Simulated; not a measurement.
## CaS: response to strain

Consider CaS in the rock salt structure (space group Fm-3m, No. 225).

```xyz
2
Lattice="0.0000 2.8166 2.8166 2.8166 0.0000 2.8166 2.8166 2.8166 0.0000" Properties=species:S:1:pos:R:3 pbc="T T T"
Ca     0.0000     0.0000     0.0000
S      2.8166     2.8166     2.8166
```

Cartesian axes are those of the cell as printed.

Strains are applied to the cell and any free atomic positions relax.

Computed with PBEsol, PAW, 420 eV (no spin-orbit coupling).

Notes on the quantities. energy relative to the base: free energy F.

| uniaxial strain ε_zz (%) | energy relative to the base (meV/atom) |
|---|---|
| 0 | 0.0 |
| 0.5 | 0.2 |
| 1 | 0.9 |
| 1.5 | ? |
| 2 | 3.6 |
| 2.5 | 5.5 |
| 3 | 7.7 |

Q: Fit ΔE = Aε² + Bε³ (ε in %) to the rows shown and predict the withheld row.

A: Least squares on the printed values gives A = 0.978 and B = -0.040 meV/atom (largest residual 0.0 meV/atom); this predicts 2.1 meV/atom, and the run gives 2.1 meV/atom, in agreement.

Stability against distortions was not tested.
